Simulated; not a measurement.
Start from SnO (space group P4/nmm, No. 129; a = 3.769 Å, c = 4.557 Å; layered, stacked along the Cartesian z axis; relaxed with 0.1 eV smearing). Axes: x, y, z lie along a, b, c of the conventional cell.

Computed with PBEsol-D3(BJ), PAW, 420 eV (no spin-orbit coupling).

For the base:

| Item | Result |
|---|---|
| Shortest interatomic distance | 2.211 Å |

The change: uniaxial strain ε_xx = −1.80 %, all other strain components held at zero, atoms relaxed at fixed cell.

Question: Predict the new energy relative to the base, largest internal atomic displacement, stress and shortest interatomic distance.

Answer: The energy grows by 1.7 meV/atom; the largest internal atomic displacement is 0.017 Å; the stress (xx, yy, zz, yz, xz, xy; compression positive) is (1.9, 1.7, 0.4, 0.0, 0.0, 0.0) GPa; the shortest interatomic distance shrinks by 0.014 Å, from 2.211 Å to 2.197 Å.

No phonon test of stability was made. All final runs are without spin polarisation.
